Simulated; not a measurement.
Effect of pressure 15 GPa on WSe2

The reference is WSe₂ in the 2H-MoS2 type structure (space group P6_3/mmc, No. 194; a = 3.300 Å, c = 13.151 Å; layered, stacked along the Cartesian z axis).

The change: cell and atoms relaxed at a pressure of 15 GPa.

Level of theory: DFT with r2SCAN+rVV10, PAW potentials and a 500 eV plane-wave cutoff, no spin-orbit coupling. k-mesh 11×11×3 (Γ-centred); smearing 0.05 eV (Fermi–Dirac).

| quantity | base | changed | shift |
|---|---|---|---|
| volume per atom | 20.67 Å³ | 17.44 Å³ | -3.23 Å³ |
| lattice parameter a | 3.300 Å | 3.179 Å | -0.121 Å |
| c/a ratio | 3.985 | 3.762 | -0.223 |
| shortest interatomic distance | 2.531 Å | 2.486 Å | -0.0445 Å |
| enthalpy H = E + PV relative to the base's energy | – | +1.75 eV/atom | – |
| band gap | 1.12 eV | 0.54 eV | -0.58 eV |
| gap character | indirect, Γ → k = (0.182, 0.182, 0) in the run's primitive reciprocal basis | indirect, Γ → k = (0.182, 0.182, 0) in the run's primitive reciprocal basis | – |
| smallest direct gap | 1.61 eV | 1.55 eV | -0.06 eV |
| width of the top valence band | 1.58 eV | 1.92 eV | +0.345 eV |
| valence-band top at Γ (three highest levels, from the VBM) | 0.00, -1.06, -1.29 eV | 0.00, -0.66, -1.69 eV | – |

Final structure:

```xyz
6
Lattice="3.1788 0.0000 0.0000 -1.5894 2.7529 0.0000 0.0000 0.0000 11.9585" Properties=species:S:1:pos:R:3 pbc="T T T"
W      0.0000     1.8353     2.9896
W      1.5894     0.9176     8.9689
Se     0.0000     1.8353     7.2920
Se     1.5894     0.9176     1.3127
Se     1.5894     0.9176     4.6665
Se     0.0000     1.8353    10.6458
```

With W present, leaving out spin-orbit coupling can change the band edges. Load acts through the strain it causes; cell and atoms are relaxed under it. Whether these cells are dynamically stable was not tested. Competing high-pressure phases were not computed.
